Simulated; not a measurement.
## SnO2, alloy series

Consider SnO₂ in the rutile structure (space group P4_2/mnm, No. 136).

```
CELL_PARAMETERS angstrom
      4.82754     0.00000     0.00000
      0.00000     4.82754     0.00000
      0.00000     0.00000     3.23815
ATOMIC_POSITIONS crystal
  Sn 0.00000 0.00000 0.00000
  Sn 0.50000 0.50000 0.50000
  O  0.30658 0.30658 0.00000
  O  0.80658 0.19342 0.50000
  O  0.19342 0.80658 0.50000
  O  0.69342 0.69342 0.00000
```

The other end (x = 1) is PbO$_{2}$ in the rutile structure (space group P4_2/mnm, No. 136): 14.82 Å³/atom, gap zero.

Pb replaces a fraction x of Sn; each row is one arrangement (x, atoms in the cell, starting space group or random), fully relaxed.

Method: PBE, no spin-orbit coupling.

Notes on the quantities. mixing energy: to 0.01 eV only: unlike meshes or grids; deviation of the volume from the linear: Vegard-type) interpolation.

```tsv
change	shortest interatomic distance	mixing energy	density	deviation of the volume from the linear
base	2.089 Å	–	6.63 g/cm³	–
x(Pb) = 0.25, 12 atoms, Immm	2.081 Å	+0.01 eV/atom	7.31 g/cm³	-0.3 %
x(Pb) = 0.5, 6 atoms, Cmmm	2.089 Å	+0.02 eV/atom	7.90 g/cm³	-0.3 %
x(Pb) = 0.5, 12 atoms, P2_1/c	2.076 Å	+0.01 eV/atom	7.92 g/cm³	-0.6 %
x(Pb) = 0.5, 12 atoms, I4_1md	2.085 Å	+0.02 eV/atom	7.92 g/cm³	-0.5 %
x(Pb) = 0.75, 12 atoms, C2/m	2.101 Å	+0.01 eV/atom	8.45 g/cm³	-0.3 %
x(Pb) = 0.75, 12 atoms, Immm	2.102 Å	+0.01 eV/atom	8.45 g/cm³	-0.3 %
x(Pb) = 0.75, 12 atoms, Pmmm	2.117 Å	+0.02 eV/atom	8.44 g/cm³	-0.2 %
```

These are small ordered cells, not random alloys; other orderings at the same x differ. Spin-orbit coupling, missing from the scalar runs, can matter with Pb. No phonon test of stability was made. The final runs are not spin-polarised. Gaps under 0.05 eV, about the width of the smearing, are given as zero. The zero or small gap of Sn3PbO8, PbO2, SnPbO4 and SnPb3O8 can change with the level of theory.
